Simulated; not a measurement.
## The (111) surface of cubic BaZrO3 in its 1x1 cell (cut with top plane Zr, bottom plane Zr), relaxed from an ideal cut (the real face may reconstruct), outermost plane spacing 1.22 Å in the ideal cut (one of several cuts of this face), with 1 Zr a cell over the bulk's ratio, from a spin-polarised start

Level of theory: PBE (plane waves to 420 eV, PAW).

Model: 26-atom slab, Ba5O15Zr6, 12.2 Å thick at the start, 5x5x1 mesh, Fermi-Dirac 0.025 eV, dipole correction, all atoms relaxed; start symmetry kept, larger cells not searched; spin-polarised from one start with parallel moments (other orders not tried), ending with about 2.5 μB a cell, a value that depends on the mesh; orders that need a larger cell were not tried, no spin-orbit, no U. The slab shows no gap over 0.04 eV on its mesh.

```yaml
work_function_of_the_top_face: 3.43 eV
ionisation potential (bulk valence edge below the top vacuum level): 7.21 eV
energy_released_by_relaxation: 1.60 eV
cost: roughly 18 core-minutes
```
